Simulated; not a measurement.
A 54-atom cell of P on the W site in bcc W, charge 0, off equilibrium (a step of a relaxation). The numbers are results of PBE, PAW (plane waves to 420 eV), not measurements. 4×4×4 shifted k-points, no spin polarisation. The relaxation began from host sites. No random moves were made, so the site's symmetry is held.

```
54
Lattice="9.553 0.000 0.000 0.000 9.553 0.000 0.000 0.000 9.553" Properties=species:S:1:pos:R:3 pbc="T T T"
P      0.000     0.000     0.000
W      1.556     1.556     1.556
W      0.000     0.000     3.271
W      1.619     1.619     4.776
W      0.000     0.000     6.282
W      1.556     1.556     7.997
W      0.000     3.271     0.000
W      1.619     4.776     1.619
W      0.000     3.163     3.163
W      1.565     4.776     4.776
W      0.000     3.163     6.390
W      1.619     4.776     7.934
W      0.000     6.282     0.000
W      1.556     7.997     1.556
W      0.000     6.390     3.163
W      1.619     7.934     4.776
W      0.000     6.390     6.390
W      1.556     7.997     7.997
W      3.271     0.000     0.000
W      4.776     1.619     1.619
W      3.163     0.000     3.163
W      4.776     1.565     4.776
W      3.163     0.000     6.390
W      4.776     1.619     7.934
W      3.163     3.163     0.000
W      4.776     4.776     1.565
W      3.169     3.169     3.169
W      4.776     4.776     4.776
W      3.169     3.169     6.383
W      4.776     4.776     7.988
W      3.163     6.390     0.000
W      4.776     7.934     1.619
W      3.169     6.383     3.169
W      4.776     7.988     4.776
W      3.169     6.383     6.383
W      4.776     7.934     7.934
W      6.282     0.000     0.000
W      7.997     1.556     1.556
W      6.390     0.000     3.163
W      7.934     1.619     4.776
W      6.390     0.000     6.390
W      7.997     1.556     7.997
W      6.390     3.163     0.000
W      7.934     4.776     1.619
W      6.383     3.169     3.169
W      7.988     4.776     4.776
W      6.383     3.169     6.383
W      7.934     4.776     7.934
W      6.390     6.390     0.000
W      7.997     7.997     1.556
W      6.383     6.383     3.169
W      7.934     7.934     4.776
W      6.383     6.383     6.383
W      7.997     7.997     7.997
```

### Question
Which atoms (counted from 1) feel the largest forces, and how much energy is released from this step to the end of the relaxation?

### Answer

| atom | Fx | Fy | Fz | size (eV/Å) |
|---|---|---|---|---|
| W3 | 0.00 | 0.00 | -0.88 | 0.88 |
| W5 | 0.00 | 0.00 | 0.88 | 0.88 |
| W7 | 0.00 | -0.88 | 0.00 | 0.88 |
| W13 | 0.00 | 0.88 | 0.00 | 0.88 |
| W19 | -0.88 | 0.00 | 0.00 | 0.88 |
| W37 | 0.88 | 0.00 | 0.00 | 0.88 |
From this step to the end, the energy falls by 0.48 eV. This step overshot and lies above the start: from the host sites, the whole relaxation releases only 0.05 eV.
